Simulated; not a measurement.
The starting structures come from a database of crystals and need not be the phases stable at ambient conditions.

 Where the default PAW files enter, the runs use the earlier of the program's two default sets.

By PBEsol, the system below comes out a metal.

Input:

```
AlCr2C
1.0
    2.82510     0.00000     0.00000
    0.00000    12.60137     0.00000
    1.41255     0.00000     2.52001
Al Cr C
2 4 2
Cartesian
  2.82510   9.45103   1.68001
  1.41255   3.15034   0.84000
  1.41255   7.37256   0.84000
  2.82510   5.22881   1.68001
  2.82510   1.07187   1.68001
  1.41255  11.52950   0.84000
  0.00000   6.30068   0.00000
  0.00000   0.00000   0.00000
```

Space group of this cell: Cmcm. The cell is strained (lengths along the current scaled by 1.03, ions clamped); by PBEsol its mean pressure is -9.1 GPa.

The current flows along the normal of the first two printed cell vectors. The run is non-magnetic (no spin polarisation, magnetic order not tried) and without spin-orbit coupling; the value is a mean over 0.1 eV about the Fermi level.

Task: Predict the ballistic conductance per area from PBEsol.

Result: 0.87 × 10¹⁵ S/m² for both spins.
